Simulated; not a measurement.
Spinel ZnAl2O4, treated with PBE0 (PAW).

From the output:

```
WARN output.stress: scf.exx.energy_threshold = 1e-6 eV is looser than the 1.4e-7 eV advised for a stress under a hybrid functional (1e-8 eV for each atom of …
Crystal: 14 atoms, lattice volume = 132.285 Å³
Basis set: ecut = 460 eV, 2975 PW (Γ), exchange–correlation on 90×90×90 points (8 copies of the dense FFT grid, shifted against one another)
Bands: 56, of which v1, the nominal top of the filled ones, is band 42 counted from 1 (41 counted from 0)
Symmetry: 48 space group operations
Space group: Fd-3m (ITA 227), of the structure as read, at distance tolerance 5.1e-5 Å
k-points: 16 of 216
Functional: x = pbe(κ = 0.804, μ = 0.2195149727645171), c = pbe(β = 0.06672455060314922), warm-up for x = 0.75 pbe(κ = 0.804, μ = 0.2195149727645171) + 0.25 exact, c = pbe(β = 0.06672455060314922)
SCF iter   1: F=—  HF=-13344.165898 eV  |F-HF|=—  |Δ(HF+E_count)|=         —  Δρ=1.80e-3  dr2=1.91e-3
SCF iter   2: F=-13344.168607 eV  HF=-13344.168431 eV  |F-HF|=1.76e-4  |Δ(HF+E_count)|=   2.53e-3  Δρ=7.53e-4  dr2=2.18e-4
Crystal: 14 atoms, lattice volume = 132.285 Å³
Initial density: handed on by an earlier stage of this run
Functional: x = 0.75 pbe(κ = 0.804, μ = 0.2195149727645171) + 0.25 exact, c = pbe(β = 0.06672455060314922)
  ...
Crystal: 14 atoms, lattice volume = 132.285 Å³
SCF iter   5: F=—  HF=-13346.968165 eV  |F-HF|=—  |Δ(HF+E_count)|=   3.20e-8  Δρ=2.90e-6  dr2=6.43e-9
SCF iter   6: F=-13346.968165 eV  HF=-13346.968165 eV  |F-HF|=7.28e-12  |Δ(HF+E_count)|=   2.36e-9  Δρ=1.96e-7  dr2=2.48e-10
SCF 3 converged in 6 iterations: F = -13346.968165 eV  dr2 = 2.48e-10
Free energy (F): -13346.968165 eV
Internal energy: -13346.968165 eV  (E = F + TS)
E sigma→0 (E₀):  -13346.968165 eV
Fermi energy:    9.153099 eV
--- Forces (eV/Å), atoms counted from 1 ---
  atom   1  Al     0.00000000     0.00000000    -0.00000000
  atom   2  Al     0.00000000     0.00000000     0.00000000
  atom   3  Al    -0.00000000    -0.00000000    -0.00000000
  atom   4  Al    -0.00000000     0.00000000     0.00000000
  atom   5  Zn     0.00000000     0.00000000     0.00000000
  atom   6  Zn    -0.00000000    -0.00000000     0.00000000
  atom   7  O      0.04600756    -0.04600756     0.04600756
  atom   8  O      0.04600756    -0.04600756    -0.04600756
  atom   9  O      0.04600756     0.04600756    -0.04600756
  atom  10  O     -0.04600756     0.04600756    -0.04600756
  atom  11  O     -0.04600756    -0.04600756    -0.04600756
  atom  12  O      0.04600756     0.04600756     0.04600756
  atom  13  O     -0.04600756     0.04600756     0.04600756
  atom  14  O     -0.04600756    -0.04600756     0.04600756
--- Stress (GPa, compression-positive) ---
       -0.579170      -0.000000      -0.000000
        0.000000      -0.579170      -0.000000
        0.000000       0.000000      -0.579170
  P = ⅓ Tr σ = -0.5792 GPa (-5.792 kbar)
```

Task: Write an input file that could have produced this run (the log leaves some choices open).

Result: One answer among several that fit: 
Input:
```yaml
crystal:
  lattice:
    - [0.0, 4.04415, 4.04415]
    - [4.04415, 0.0, 4.04415]
    - [4.04415, 4.04415, 0.0]
  atoms:
    - { symbol: Al, position: [0.625, 0.125, 0.625] }
    - { symbol: Al, position: [0.125, 0.625, 0.625] }
    - { symbol: Al, position: [0.625, 0.625, 0.125] }
    - { symbol: Al, position: [0.625, 0.625, 0.625] }
    - { symbol: Zn, position: [0.0, 0.0, 0.0] }
    - { symbol: Zn, position: [0.25, 0.25, 0.25] }
    - { symbol: O, position: [0.38946, 0.83162, 0.38946] }
    - { symbol: O, position: [0.41838, 0.86054, 0.86054] }
    - { symbol: O, position: [0.38946, 0.38946, 0.83162] }
    - { symbol: O, position: [0.86054, 0.41838, 0.86054] }
    - { symbol: O, position: [0.38946, 0.38946, 0.38946] }
    - { symbol: O, position: [0.86054, 0.86054, 0.86054] }
    - { symbol: O, position: [0.83162, 0.38946, 0.38946] }
    - { symbol: O, position: [0.86054, 0.86054, 0.41838] }
basis:
  ecutwfc: 460
  ecutrho_ratio: 4
  xc_grid: 2
kpoints:
  mp_grid: { grid: [6, 6, 6] }
  band_path: { path: [[0, 0, 0], [-0.072917, 0.0, 0.072917]], npoints: 1 }
hamiltonian:
  xc: pbe0
  dispersion: none
  pseudopotentials: { kind: paw }
scf:
  occupations: { method: fermi_dirac, width: 0.01 }
  convergence: { dr2_threshold: 0.0000000014 }
output:
  forces: true
  stress: true
  eigenvalues: true
  write_bands: true
```

The PAW data were made under PBE.

Note: cell and atoms aren't relaxed at this level (largest force component 0.05 eV/Å, pressure -0.6 GPa).

Cost on a shared machine: very roughly 5 core-minutes.
